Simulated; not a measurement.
# Carrier doping in MgO

Take MgO in the rock salt structure (space group Fm-3m, No. 225; a = 4.2539 Å) as the base.

Carriers are added at fixed cell with a uniform background; the Fermi–Dirac width is that of 300 K. All cells are run without spin polarisation, so magnetism of the holes in the O 2p band, possible at high density, is left out.

All numbers come from PBE (PAW; 420 eV plane waves; scalar-relativistic without spin-orbit coupling).

Candidates:
(a) electrons 2.0×10^22 cm⁻³
(b) electrons 5.0×10^20 cm⁻³
(c) holes 5.0×10^20 cm⁻³
(d) holes 2.0×10^22 cm⁻³
(e) electrons 5.0×10^21 cm⁻³

For the base:

```
Quantity                        Value
----------------------------  -------
Gap between the host's bands  4.46 eV
```

Problem. Order them by gap between the host's bands, lowest first.

Solution. (a) electrons 2.0×10^22 cm⁻³ (4.05 eV), (e) electrons 5.0×10^21 cm⁻³ (4.35 eV), (b) electrons 5.0×10^20 cm⁻³ (4.45 eV), (c) holes 5.0×10^20 cm⁻³ (4.48 eV), (d) holes 2.0×10^22 cm⁻³ (5.19 eV)

Carriers are added with a uniform compensating background; total energy and stress of such cells depend on the potential's zero and are not compared; many-body gap narrowing is missing at this level. Stability against distortions was not tested. The base started in Pnma and relaxed to Fm-3m at this level.
